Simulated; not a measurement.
Band offset of GaAs/ZnSe (110) on GaAs by the potential line-up, from a (110) superlattice of 4 layers of GaAs and 4 of ZnSe (both in the zinc blende type), in-plane lattice that of GaAs; the cell holds Ga4As4Zn4Se4; the substrate's cell, relaxed on its own mesh, departs from cubic by 0.1 %. Offsets are the edge of ZnSe less that of GaAs.

Levels used, each named beside its values: PBE (plane waves to 420 eV, PAW); HSE06 (plane waves to 420 eV, PAW). Geometries and values that name no level are of the first. Spin–orbit coupling is left out; PBE gaps are too small against experiment. Its k-point mesh 8×6×2, Fermi–Dirac width 0.01 eV. HSE06 ran on meshes of its own (5×4×5); its edges and gaps are taken over the mesh and over extra points off it, mostly where PBE has its edges.

```
quantity (eV)                                         GaAs   ZnSe
---------------------------------------------------  -----  -----
valence edge over the bulk's mean potential (HSE06)  1.198  0.721
conduction edge over the same (HSE06)                2.193  2.955
```

In the superlattice the mean electrostatic potential energy in ZnSe lies -0.525 eV against that in GaAs (PBE).

### Question
Work out the offsets and the type of alignment.

### Answer
Valence: 0.721 − (1.198) + (-0.525) = -1.00 eV. Conduction: 2.955 − (2.193) + (-0.525) = +0.24 eV. The junction is type I (straddling).
